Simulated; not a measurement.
## Smallest direct gap on the k points sampled of SbTeI (C2/m, No. 12; structure not from a measured cell) at several levels of theory

No measured value is used here.

| level (code) | value (eV) |
|---|---|
| LDA | 1.00 |
| PBE+SOC | 0.90 |
| PBEsol | 1.03 |
| r²SCAN+SOC | 1.11 |
| HSE06 | 1.59 |
| PBE0 | 2.17 |

Computed values are for a static lattice. Levels without +SOC have no spin–orbit coupling; where heavier elements are present it shifts gaps, mostly down, and can invert bands.  Values are at the PBEsol cell. Cutoffs and k meshes differ between the levels. The program's density-functional and Hartree–Fock values are scalar-relativistic unless marked +SOC, with PAW data made under PBE.

The program is a code for electronic structure.
